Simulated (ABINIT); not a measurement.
**ABINIT run on Nb3Au (Pm-3n, 8 atoms in the cell): self-consistent single point**

Level of theory: PBEsol, norm-conserving pseudopotentials (PseudoDojo nc-sr-04 PBEsol standard) (plane waves; ABINIT).

This input was run:

```
# Nb3Au, PseudoDojo nc-sr-04 PBEsol standard
pp_dirpath "./"
pseudos "Nb.upf, Au.upf"
acell 3*1.0
rprim
        10.0031140626    0.0000000000    0.0000000000
         0.0000000000   10.0031140626    0.0000000000
         0.0000000000    0.0000000000   10.0031140626
natom 8
ntypat 2
znucl 41 79
typat 1 1 1 1 1 1 2 2
xred
         0.5000000000    0.2500000000    0.0000000000
         0.5000000000    0.7500000000    0.0000000000
         0.2500000000    0.0000000000    0.5000000000
         0.7500000000    0.0000000000    0.5000000000
         0.0000000000    0.5000000000    0.2500000000
         0.0000000000    0.5000000000    0.7500000000
         0.5000000000    0.5000000000    0.5000000000
         0.0000000000    0.0000000000    0.0000000000
ecut 82 Ry
ixc -116133
occopt 3
tsmear 0.00183747
nband 72
kptopt 1
ngkpt 5 5 5
nshiftk 1
shiftk 0 0 0
nstep 100
toldfe 1.0e-09
prtwf 0
prtden 0
enunit 1
```

The program printed (abridged):

```
 Symmetries : space group Pm -3 n (#223); Bravais cP (primitive cubic)

 -outvars: echo values of preprocessed input variables --------
            acell      1.0000000000E+00  1.0000000000E+00  1.0000000000E+00 Bohr
             ecut      4.10000000E+01 Hartree
           enunit           1
              ixc     -116133
         kptrlatt        5    0    0      0    5    0      0    0    5
          kptrlen      5.00155703E+01
            natom           8
            nband          72
            ngfft          60      60      60
             nkpt          10
            nstep         100
             nsym          48
           ntypat           2
           occopt           3
            rprim      1.0003114063E+01  0.0000000000E+00  0.0000000000E+00
                       0.0000000000E+00  1.0003114063E+01  0.0000000000E+00
                       0.0000000000E+00  0.0000000000E+00  1.0003114063E+01
          spgroup         223
           toldfe      1.00000000E-09 Hartree
           tsmear      1.83747000E-03 Hartree
            typat      1  1  1  1  1  1  2  2
             xred      5.0000000000E-01  2.5000000000E-01  0.0000000000E+00
                       5.0000000000E-01  7.5000000000E-01  0.0000000000E+00
                       2.5000000000E-01  0.0000000000E+00  5.0000000000E-01
                       7.5000000000E-01  0.0000000000E+00  5.0000000000E-01
                       0.0000000000E+00  5.0000000000E-01  2.5000000000E-01
                       0.0000000000E+00  5.0000000000E-01  7.5000000000E-01
                       5.0000000000E-01  5.0000000000E-01  5.0000000000E-01
                       0.0000000000E+00  0.0000000000E+00  0.0000000000E+00
            znucl       41.00000   79.00000

== DATASET  1 ==================================================================

 Real(R)+Recip(G) space primitive vectors, cartesian coordinates (Bohr,Bohr^-1):
 R(1)= 10.0031141  0.0000000  0.0000000  G(1)=  0.0999689  0.0000000  0.0000000
 R(2)=  0.0000000 10.0031141  0.0000000  G(2)=  0.0000000  0.0999689  0.0000000
 R(3)=  0.0000000  0.0000000 10.0031141  G(3)=  0.0000000  0.0000000  0.0999689
 Unit cell volume ucvol=  1.0009345E+03 bohr^3
 Angles (23,13,12)=  9.00000000E+01  9.00000000E+01  9.00000000E+01 degrees

 getcut: wavevector=  0.0000  0.0000  0.0000  ngfft=  60  60  60
         ecut(hartree)=     41.000   => boxcut(ratio)=   2.08094

12 -116133 2 -1 1660                          pspcod,pspxc,lmax,lloc,mmax
     nproj     2     2     2     0

12 -116133 3 -1 1340                          pspcod,pspxc,lmax,lloc,mmax
     nproj     2     2     2     1

   1.83795663E+04                                ecore*ucvol(ha*bohr**3)

_setup2: Arith. and geom. avg. npw (full set) are   12548.488   12548.476

--- !BeginCycle
solver: {iscf: 7, nstep: 100, nline: 4, wfoptalg: 0, }
tolerances: {toldfe: 1.00E-09, }
...

     iter   Etot(hartree)      deltaE(h)  residm     vres2
 ETOT  1  -667.29508966571    -6.673E+02 1.173E-01 3.478E+03
 ETOT  2  -667.29505142928     3.824E-05 1.351E-02 7.308E+03
 ETOT  3  -668.33946144918    -1.044E+00 9.349E-03 2.642E+02
 ETOT  4  -668.37989127181    -4.043E-02 7.056E-03 4.035E+00
 ETOT  5  -668.38051414789    -6.229E-04 6.471E-03 5.616E-01
 ETOT  6  -668.38059893706    -8.479E-05 1.801E-03 4.057E-04
 ETOT  7  -668.38059926226    -3.252E-07 1.152E-03 1.505E-05
 ETOT  8  -668.38059927187    -9.614E-09 1.117E-03 1.047E-04
 ETOT  9  -668.38059928794    -1.607E-08 5.175E-04 1.126E-06
 ETOT 10  -668.38059928831    -3.663E-10 5.541E-04 7.445E-08
 ETOT 11  -668.38059928835    -4.025E-11 3.939E-04 1.137E-08

 At SCF step   11, etot is converged :
  for the second time, diff in etot=  4.025E-11 < toldfe=  1.000E-09

 Cartesian components of stress tensor (hartree/bohr^3)
  sigma(1 1)=  3.86754307E-04  sigma(3 2)=  0.00000000E+00
  sigma(2 2)=  3.86754307E-04  sigma(3 1)=  0.00000000E+00
  sigma(3 3)=  3.86754307E-04  sigma(2 1)=  0.00000000E+00

 ----iterations are completed or convergence reached----

 reduced coordinates (array xred) for    8 atoms
       0.500000000000      0.250000000000      0.000000000000
       0.500000000000      0.750000000000      0.000000000000
       0.250000000000      0.000000000000      0.500000000000
       0.750000000000      0.000000000000      0.500000000000
       0.000000000000      0.500000000000      0.250000000000
       0.000000000000      0.500000000000      0.750000000000
       0.500000000000      0.500000000000      0.500000000000
       0.000000000000      0.000000000000      0.000000000000
 cartesian forces (eV/Angstrom) at end:
    1     -0.00000000000000     0.00000000000000     0.00000000000000
    2     -0.00000000000000    -0.00000000000000     0.00000000000000
    3     -0.00000000000000    -0.00000000000000     0.00000000000000
    4      0.00000000000000    -0.00000000000000     0.00000000000000
    5     -0.00000000000000    -0.00000000000000    -0.00000000000000
    6     -0.00000000000000    -0.00000000000000    -0.00000000000000
    7     -0.00000000000000    -0.00000000000000     0.00000000000000
    8     -0.00000000000000    -0.00000000000000     0.00000000000000
 frms,max,avg= 3.0605340E-29 1.3120335E-28   0.000E+00  0.000E+00  0.000E+00 e/A
 length scales=  1.000000000000  1.000000000000  1.000000000000 bohr
              =  0.529177208590  0.529177208590  0.529177208590 angstroms
 Fermi (or HOMO) energy (eV) =  13.69196   Average Vxc (eV)= -12.97752
 Eigenvalues (   eV  ) for nkpt=  10  k points:
 kpt#   1, nband= 72, wtk=  0.00800, kpt=  0.0000  0.0000  0.0000 (reduced coord)
 -92.89674  -92.89674  -44.13931  -44.13931  -44.13931  -44.13881  -44.13881  -44.13881
 -41.18202  -41.11182  -41.11182  -40.89562  -40.89562  -40.89562  -18.01194  -18.01194
 -17.86380  -17.41328  -17.41328  -17.41328  -17.07084  -17.07084  -17.07084  -17.04929
 -17.04929  -17.04929  -16.96240  -16.96240  -16.96240  -16.26024  -16.26024  -16.26024
   6.14284    8.09698    8.09698    8.48742    8.50199    8.50199    8.50199    8.65383
   8.65383    8.95142    8.95142    8.95142   10.61623   10.61623   10.61623   11.29131
  11.50834   11.50834   11.50834   11.64406   11.64406   12.15841   12.51834   12.51834
  12.51834   13.75138   13.75138   13.89211   13.89211   13.89211   15.86481   15.86481
  15.86481   16.82062   16.82063   17.45114   17.45119   17.50540   17.56826   17.56843
 prteigrs : prtvol=0 or 1, do not print more k-points.

--- !EnergyTerms
comment             : Components of total free energy in Hartree
kinetic             :  1.92660378081533E+02
hartree             :  1.08410140993920E+02
xc                  : -1.27915759285864E+02
Ewald energy        : -4.92454404876635E+02
psp_core            :  1.83624064118038E+01
local_psp           : -4.18966327779671E+02
non_local_psp       :  5.15280618852321E+01
internal            : -6.68375504569682E+02
'-kT*entropy'       : -5.09471866612486E-03
total_energy        : -6.68380599288348E+02
total_energy_eV     : -1.81875610518121E+04
band_energy         : -5.40665601636247E+01
...

-Cartesian components of stress tensor (GPa)         [Pressure= -1.1379E+01 GPa]
- sigma(1 1)=  1.13787026E+01  sigma(3 2)=  0.00000000E+00
- sigma(2 2)=  1.13787026E+01  sigma(3 1)=  0.00000000E+00
- sigma(3 3)=  1.13787026E+01  sigma(2 1)=  0.00000000E+00

 Calculation completed.
```

The run converged in 11 iterations.

The starting cell comes from a database of computed structures (which also holds hypothetical and non-ambient phases and stackings), without a prior relaxation at this level. Its lattice was rescaled by a random factor within 2.5 % of one. Spin polarisation is off. With a pressure of about -11 GPa the cell is away from its equilibrium volume at this level.

Cost on one core of a shared machine: roughly 20 min.
